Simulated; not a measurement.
Start of a relaxation of (Zn,Sn)N alloy cell SnZnN2 (wurtzite start), prepared with a machine-learned potential:

```
CELL_PARAMETERS angstrom
      6.87076     0.00000     0.00000
      0.00000     5.92029     0.00000
      0.00000     0.00000     5.53200
ATOMIC_POSITIONS crystal
  Sn 0.01167 0.32255 0.99587
  Zn 0.48201 0.34528 0.00391
  Zn 0.26799 0.84528 0.00391
  Sn 0.73833 0.82255 0.99587
  Zn 0.26799 0.15472 0.50391
  Sn 0.73833 0.17745 0.49588
  Zn 0.48201 0.65472 0.50391
  Sn 0.01167 0.67745 0.49588
  N  0.99911 0.33424 0.38090
  N  0.49814 0.33487 0.37131
  N  0.25186 0.83487 0.37131
  N  0.75089 0.83424 0.38090
  N  0.25186 0.16513 0.87131
  N  0.75089 0.16576 0.88090
  N  0.49814 0.66513 0.87131
  N  0.99911 0.66576 0.88090
```

Method: PBE (plane waves to 420 eV, PAW). Spin–orbit coupling is left out. Its k-point mesh 3×4×4, Fermi–Dirac width 0.01 eV.

Held fixed: nothing of the cell; free forces relaxed under 0.03 eV/Å.

Q: What does it relax into, and how much energy is released?

A: The energy falls by 0.043 eV, and the end has space group Pca2_1, which the start had and the run cannot lower.

```
CELL_PARAMETERS angstrom
      6.87623     0.00000     0.00000
      0.00000     5.90082     0.00000
      0.00000     0.00000     5.55074
ATOMIC_POSITIONS crystal
  Sn 0.01604 0.32092 0.99482
  Zn 0.48497 0.34308 0.00670
  Zn 0.26503 0.84308 0.00670
  Sn 0.73396 0.82092 0.99482
  Zn 0.26503 0.15692 0.50670
  Sn 0.73396 0.17908 0.49482
  Zn 0.48497 0.65692 0.50670
  Sn 0.01604 0.67908 0.49482
  N  0.99689 0.33667 0.37756
  N  0.49279 0.33701 0.37292
  N  0.25721 0.83701 0.37292
  N  0.75311 0.83667 0.37756
  N  0.25721 0.16299 0.87292
  N  0.75311 0.16333 0.87756
  N  0.49279 0.66299 0.87292
  N  0.99689 0.66333 0.87756
```
